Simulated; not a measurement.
This concerns the energy of configuration A over configuration B. The value is E(A) − E(B).

Cell A: a stack of composition Ni7C2 built on Ni (fcc, Fm-3m) (111), with 7 atoms on that crystal's sites, 9 atoms, hexagonal cell of 2.46 Å (5.2 Å²), symmetry P3m1, 14.2 Å thick under 16 Å of vacuum, in-plane vectors held at the crystal's, which may strain the added film; planes from bottom to top: Ni × 7 | C2, its two faces unlike (dipole correction applied); spin state with PBE: parallel moments, net moment 4.3 μB a cell, k-point mesh 21×21×1.
```
CELL_PARAMETERS angstrom
      2.46089     0.00000     0.00000
      1.23045     2.13119     0.00000
      0.00000     0.00000    30.13213
ATOMIC_POSITIONS crystal
  Ni 0.00000 0.00000 0.26478
  Ni 0.33333 0.33333 0.33139
  Ni 0.66667 0.66667 0.39812
  Ni 0.00000 0.00000 0.46485
  Ni 0.33333 0.33333 0.53160
  Ni 0.66667 0.66667 0.59810
  Ni 0.00000 0.00000 0.66466
  C  0.00000 0.00000 0.73706
  C  0.33333 0.33333 0.73726
```

Cell B: a stack of composition Ni7C2 built on Ni (fcc, Fm-3m) (111), with 7 atoms on that crystal's sites, 9 atoms, hexagonal cell of 2.46 Å (5.2 Å²), symmetry P3m1, 15.1 Å thick under 16 Å of vacuum, in-plane vectors held at the crystal's, which may strain the added film; planes from bottom to top: Ni × 7 | C2, its two faces unlike (dipole correction applied); spin state with PBE: parallel moments, net moment 4.4 μB a cell, k-point mesh 21×21×1.
```
Ni7C2
1.0
    2.46089     0.00000     0.00000
    1.23045     2.13119     0.00000
    0.00000     0.00000    31.61518
Ni C
7 2
Direct
  0.00000   0.00000   0.25649
  0.33333   0.33333   0.31998
  0.66667   0.66667   0.38359
  0.00000   0.00000   0.44722
  0.33333   0.33333   0.51085
  0.66667   0.66667   0.57438
  0.00000   0.00000   0.63775
  0.00000   0.00000   0.73477
  0.33333   0.33333   0.73483
```

Plane-wave PAW calculations with the program, its PAW set soft_1, cutoff 420 eV. The structures are at rest with PBE+D3(BJ), within the held lattices; other levels are single points on them. Neutral cells; Fermi-Dirac smearing of at most 0.10 eV in the solids, energies taken to zero width. The lattices are those relaxed with PBE+D3(BJ) or held as stated, so at other levels the solids can be strained, which adds to the spread. The D3(BJ) term was computed with PBE only and is taken off for plain PBE; LDA, PBEsol and RPBE were run without a dispersion term. Static lattices, no vibrational contributions. Cells are local rest points, mostly with their start's symmetry. Spin states are those reached from the starting moments, not proven ground states. Values are for these cell sizes. Cell A has symmetry P3m1 and got no random move, so less symmetric positions, which may lie lower, weren't tried. Cell B has symmetry P3m1 and got no random move, so less symmetric positions, which may lie lower, weren't tried.

Levels: PBE, PBE+D3(BJ), LDA, PBEsol, RPBE.

**Question.** Say for each level which of the two is the more stable.

**Answer.** B: PBE (0.07), RPBE (0.15); too close to call: PBE+D3(BJ) (0.03); A: LDA (-0.17), PBEsol (-0.10) (values in eV; within 0.05 eV of zero counts as too close to call). The levels span 0.32 eV, from LDA (-0.17) to RPBE (0.15). They disagree on the sign.
